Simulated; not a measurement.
InP under load (space group P6_3mc), r2SCAN with spin-orbit coupling, rigid bands. Condition of this run: uniaxial stress along c of 1 GPa (compression positive) (the target of the relaxation). Band gap 1.23 eV, N_c = 7.06e17 cm⁻³ and N_v = 1.91e19 cm⁻³ at 300 K, conductivity masses along x (a = (4.16, 0.00, 0.00) Å; b = (-2.08, 3.60, 0.00) Å; c = (0.00, 0.00, 6.75) Å) of 0.103 mₑ (electrons) and 0.756 mₑ (holes). Take k_BT = 0.02585 eV.

Q: Find the intrinsic carrier density and the intrinsic Fermi level.

A: n_i = √(N_c N_v) exp(−E_g/2k_BT) = 3.67e18 × exp(−23.79) = 1.7e8 cm⁻³. The level lies (k_BT/2) ln(N_v/N_c) = 43 meV from mid-gap (positive towards the conduction band). Each 0.1 eV added to the gap lowers n_i by a factor of 6.9.

Q: What thermal injection velocity √(2k_BT/πm) limits a ballistic channel along the direction named?

A: 1.68e7 cm/s for electrons and 6.19e6 cm/s for holes, a ratio of √(m_h/m_e) = 2.71, for dilute carriers.

Q: A film of it is 5 nm thick, with its normal along the direction named. Estimate the confinement energies in an infinite well.

A: ħ²π²/(2m t²) = 0.376 eV·nm²/(m/mₑ × t²) gives 146 meV for electrons and 19.9 meV for holes, so the gap would widen to about 1.40 eV. Finite barriers and nonparabolic bands lower this, and with several valleys or bands the heaviest mass along the normal sets the lowest level, not this average.

Rigid bands with the computed gap; masses take one relaxation time for all states. Geometry: cell and atoms relaxed with PBEsol.
